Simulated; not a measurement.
Point defect Ba on the Zr site + O vacancy (Ba_Zr+V_O) in monoclinic ZrO2

Calculation: PBE, PAW (plane waves to 420 eV). The supercell holds 96 host sites (2×2×2 repeats of the unit cell), with a 2×2×2 shifted k-point sampling for the final energies. Sites at the start: the Zr site; O(2,4-fold) 2.17 Å away. Energies of charged states are corrected for periodic images (point charge plus alignment at distant sites). Dielectric constants: PBE linear response of the host. A cell of this size leaves errors of a few tenths of an eV. Each state is the lowest found from its start.

Formation energies E_f are given with the Fermi level at the valence-band maximum. Chemical conditions: O-rich (Δμ(O) = 0.00 eV, Δμ(Zr) = -10.26 eV, Δμ(Ba) = -5.65 eV, bounded by BaO2 (I4/mmm); only phases computed here count, gases as isolated molecules at 0 K). Reference phases: Ba: bcc Ba, O: O2 molecule in a box, Zr: hcp Zr.

In at least one state atoms left their starting sites on relaxation (a large move, or an atom on the emptied site), so the name describes the start.

| charge | moment (μB) | point group | largest move off a lattice site (Å) | image correction with alignment (eV) | E_f, O-rich (eV) |
|---|---|---|---|---|---|
| +2 | not spin-polarised | C1 | 1.68 | 0.18 | 2.69 |
| +1 | 1.0 | C1 | 1.64 | 0.02 | 3.07 |
| 0 | not spin-polarised | C1 | 1.58 | 0.00 | 3.38 |

Point groups are those of the whole cell at tolerances of 0.03 and 0.1 Å ("near" where only the looser one holds); none is given for unsettled states.

Transition levels above the valence-band maximum: ε(+2/+1) = 0.39 eV; ε(+1/0) = 0.31 eV. On the lower envelope of the bound states, inside the gap: (+2/0) at 0.35 eV. As computed, +1 is never the most stable charge, but the two one-electron levels lie closer together than the error of a cell of this size, so their order isn't settled.

Flagged in the runs: a host whose relaxation on this sampling wasn't shown to rest, a strain field that reaches the edge of the cell.

All states together cost very roughly 4 core-hours.
